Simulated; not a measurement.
A periodic model of amorphous IGZO (In$_{9}$Ga$_{9}$Zn$_{9}$O$_{37}$):

```xyz
64
Lattice="9.5556 -0.1171 -0.2558 -0.1171 9.2046 0.2129 -0.2558 0.2129 9.2028" Properties=species:S:1:pos:R:3 pbc="T T T"
In     0.4061     3.9510     2.0891
In     1.0734     4.8422     8.0665
In     4.1186     6.6005     9.1426
In     1.9931     8.3769     6.3461
In     4.8383     6.5881     5.6886
In     4.5939     3.5852     7.5325
In     0.2703     1.3449     8.6545
In     3.7433     3.2090     1.6200
In     4.7027     1.0016     4.6297
Ga     7.7431     8.1689     0.2911
Ga     4.3657     0.2011     1.1189
Ga     9.2937     7.4857     3.3597
Ga     8.0260     8.9663     6.0048
Ga     1.6485     0.9352     2.9848
Ga     2.5309     4.6875     4.7659
Ga     7.0209     2.3600     0.5069
Ga     1.4489     7.2243     0.4035
Ga     7.2125     5.6044     8.0131
Zn     7.3492     2.6167     6.5453
Zn     1.2693     2.0630     5.9032
Zn     6.3909     8.1103     3.4478
Zn     5.5139     0.1240     7.4450
Zn     5.6843     4.0443     4.1009
Zn     7.9372     2.1106     3.5862
Zn     7.4530     5.4611     2.1239
Zn     3.0200     7.4084     3.1224
Zn     8.2795     5.3636     5.1100
O      4.2779     4.4335     5.5016
O      2.7682     1.2722     1.5075
O      2.3433     4.1738     3.0069
O      1.4288     3.9945     6.0780
O     -0.0847     8.1767     5.4404
O      7.9773     0.8945    -0.0113
O      5.3335     5.8294     7.5886
O      8.7099     5.4314     6.9811
O      2.1064     6.8933     7.9245
O      3.1779     4.3881     8.8178
O      0.6983     3.0327     0.1327
O      8.9061     1.4466     6.3735
O      9.0941     5.6041     3.3106
O      2.7576     6.5931     4.8444
O      5.5523     5.5865     2.7592
O      0.8370     5.5598     0.7896
O      4.5694     8.7568     3.1352
O      4.9440     2.5136     3.2452
O      7.7478     3.3958     1.8835
O      7.8885     8.0668     2.2825
O      4.2027     8.5171     6.2378
O      5.1770     1.9110     0.4576
O      7.0870     8.2854     7.4407
O      5.4159     8.3458     0.2336
O      7.4143     3.5859     4.8508
O      1.9262     0.8781     7.3966
O      0.2733     2.1231     3.2979
O     -0.1706     8.5602     9.3137
O      5.3842     1.8815     6.5463
O      6.7477     3.6953     8.1542
O      4.9377     5.0327     1.5191
O      7.0133     0.5335     4.4337
O      7.4300     6.2774     0.3867
O      2.4808     0.9504     4.6749
O      6.6914     6.6825     4.8085
O      1.2459     8.3243     2.8876
O      3.1141     7.5922     1.1804
```

Level of theory: PBE, scalar-relativistic without spin-orbit coupling (plane waves to 420 eV, PAW). With every O counted as 2−, the formal charges would leave 2 holes over.

It comes from a melt-quench run on a machine-learned potential (CHGNet), relaxed afterwards by DFT. O atoms were pushed apart under 1.9 Å during the dynamics, to hinder bonds among them. The hot cell started wider than the set density and was brought back towards it in steps. It is the lowest in DFT energy of 2 quenches. It is a model cell: composition and starting density were chosen by hand, and all elements were melted together. No dispersion term was used. Its density started from a set value of 5.84 and ended at 5.84 g/cm³. Cooling (nominally 260 K/ps over its main leg) ran many orders faster than in experiment, which tends to leave more defects and strain. Values belong to this one cell and scatter from quench to quench. The volume was held where the preparation left it and the shape relaxed, at a PBE pressure of 1.4 GPa. Stress components on the final sampling reach 1.4 GPa.

Neighbours within In-In 3.12 Å, In-Ga 2.90 Å, In-Zn 2.90 Å, In-O 2.74 Å, Ga-Ga 2.68 Å, Ga-Zn 2.68 Å, Ga-O 2.46 Å, Zn-Zn 2.68 Å, Zn-O 2.32 Å, O-O 1.58 Å count as bonded. Two cations that share two anions don't count as bonded, nor two that share one unless they lie closer than In-In 3.04 Å, In-Ga 2.82 Å, In-Zn 2.82 Å, Ga-Ga 2.61 Å, Ga-Zn 2.61 Å, Zn-Zn 2.61 Å.

**Question.** Give the coordination numbers, mean bond lengths and angles.

**Answer.** 
```yaml
Mean coordination of In by anions: 5.78 (2 with 5, 7 with 6)
Mean coordination of Ga by anions: 4.33 (7 with 4, 1 with 5, 1 with 6)
Mean coordination of Zn by anions: 4.00 (9 with 4)
Mean coordination of O: 3.49 (19 with 3, 18 with 4)
Mean In-O bond: 2.217 Å (spread 0.112 Å, 52 counted)
Mean Ga-O bond: 1.919 Å (spread 0.099 Å, 39 counted)
Mean Zn-O bond: 2.003 Å (spread 0.061 Å, 36 counted)
Mean O-O bond: 1.491 Å (spread 0.000 Å, 1 counted)
Bond angle at In: mean 104.3°, spread 29.9°
Bond angle at Ga: mean 107.9°, spread 20.6°
Bond angle at Zn: mean 108.7°, spread 16.3°
Bond angle at O: mean 111.3°, spread 13.4°
```

**Question.** List the pairs of like atoms that count as bonded by the rules above.

**Answer.** O42-O58 (1.49 Å). This is a peroxide pair, which takes up the 2 holes of the formal count.

**Question.** What Bader charges do the atoms carry, from a run on the zone centre alone?

**Answer.** Means (range): In +1.85 e (+1.79 to +1.88), Ga +1.85 e (+1.81 to +1.94), Zn +1.24 e (+1.22 to +1.26), O -1.20 e (-1.26 to -0.65).
```
atom  charge (e)
----  ----------
In1        +1.88
In2        +1.88
In3        +1.86
In4        +1.84
In5        +1.79
In6        +1.82
In7        +1.84
In8        +1.88
In9        +1.86
Ga10       +1.94
Ga11       +1.85
Ga12       +1.83
Ga13       +1.81
Ga14       +1.83
Ga15       +1.83
Ga16       +1.83
Ga17       +1.85
Ga18       +1.85
Zn19       +1.24
Zn20       +1.23
Zn21       +1.23
Zn22       +1.23
Zn23       +1.22
Zn24       +1.26
Zn25       +1.26
Zn26       +1.26
Zn27       +1.26
O28        -1.24
O29        -1.23
O30        -1.24
O31        -1.23
O32        -1.24
O33        -1.26
O34        -1.23
O35        -1.21
O36        -1.24
O37        -1.18
O38        -1.22
O39        -1.24
O40        -1.23
O41        -1.22
O42        -0.65
O43        -1.24
O44        -1.24
O45        -1.23
O46        -1.23
O47        -1.25
O48        -1.22
O49        -1.25
O50        -1.24
O51        -1.22
O52        -1.23
O53        -1.20
O54        -1.24
O55        -1.24
O56        -1.20
O57        -1.25
O58        -0.70
O59        -1.24
O60        -1.23
O61        -1.24
O62        -1.20
O63        -1.26
O64        -1.22
```
